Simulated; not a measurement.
One hop of interstitial C in silicon, charge 0 (C moves farthest, along (-0.05, 0.05, 0.25) of the unit cell), with all lengths of the cell changed by ±1 % against the relaxed PBE lattice. The numbers are results of PBE, PAW (plane waves to 420 eV), not measurements. Climbing-image NEB, 64 sites, 3×3×3 shifted, static nuclei, no finite-size correction.

In the stretched cell the barrier is 0.57 eV, with neighbours at the saddle 2 Si at 1.88, Si at 2.06, Si at 2.08 Å.

Problem. What is it in the compressed cell?

Solution. 0.38 eV, with neighbours at the saddle 2 Si at 1.87, Si at 2.00, Si at 2.05 Å. Stretching raises the barrier by about 0.10 eV for each 1 % of strain.
